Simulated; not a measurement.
A geometry from early in the relaxation of a constructed model of the (111) surface of fcc Pd, a layer of Zn in place of the third plane (bottom of the slab: a bare face, its two planes held).

```xyz
6
Lattice="2.7886 0.0000 0.0000 -1.3943 2.4150 0.0000 0.0000 0.0000 27.5000" Properties=species:S:1:pos:R:3 pbc="T T T"
Pd     0.0000     1.6100     8.1598
Pd     1.3943     0.8050    10.4367
Pd     0.0000     0.0000    12.7135
Zn     0.0000     1.6100    14.8885
Pd     1.3943     0.8050    17.0633
Pd     0.0000     0.0000    19.3402
```

Slab: 6 atoms, 11.2 Å thick at the start; k 15x15x1, smearing 0.1 eV, dipole-corrected; one frame; symmetry of the start imposed; no spin, no spin-orbit, no U.

Q: Which of the free atoms feel forces over three tenths of the largest in PBE run with an electronic-structure code, and what are they? Held atoms (counted from 1): 1, 2.

A: 

| atom | Fx (eV/Å) | Fy | Fz |
|---|---|---|---|
| Pd5 | 0.00 | 0.00 | -0.65 |
| Pd3 | 0.00 | 0.00 | 0.63 |
